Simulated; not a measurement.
# Thickness series in KBr

The parent structure is KBr in the rock salt structure (space group Fm-3m, No. 225; a = 6.550 Å). Axes: x, y, z lie along the cube axes.

Free-standing slabs (2 atom(s) a layer) normal to the z axis with 15 Å of vacuum; in-plane cell held at bulk.

Calculations: PBEsol (PAW, no spin-orbit coupling).

Notes on the quantities. layer's space group: with vacuum.

```json
[
 {"case": "1 layer", "thickness between the outermost nuclei": "–", "layer's space group": "P4/mmm (No. 123)", "gap character": "…"},
 {"case": "2 layers", "thickness between the outermost nuclei": "3.33 Å", "layer's space group": "P4/nmm (No. 129)", "gap character": "direct at Γ"},
 {"case": "3 layers", "thickness between the outermost nuclei": "6.57 Å", "layer's space group": "P4/mmm (No. 123)", "gap character": "direct at Γ"},
 {"case": "4 layers", "thickness between the outermost nuclei": "9.86 Å", "layer's space group": "P4/nmm (No. 129)", "gap character": "direct at Γ"},
 {"case": "5 layers", "thickness between the outermost nuclei": "13.13 Å", "layer's space group": "P4/mmm (No. 123)", "gap character": "direct at Γ"},
 {"case": "6 layers", "thickness between the outermost nuclei": "16.41 Å", "layer's space group": "P4/nmm (No. 129)", "gap character": "direct at Γ"},
 {"case": "7 layers", "thickness between the outermost nuclei": "19.68 Å", "layer's space group": "P4/mmm (No. 123)", "gap character": "direct at Γ"}
]
```

**Question.** Some entries are withheld; estimate them.

**Answer.** 
- 1 layer, gap character: indirect, M → Γ

No phonon test of stability was made. k-point labels follow each cell's own Brillouin zone.
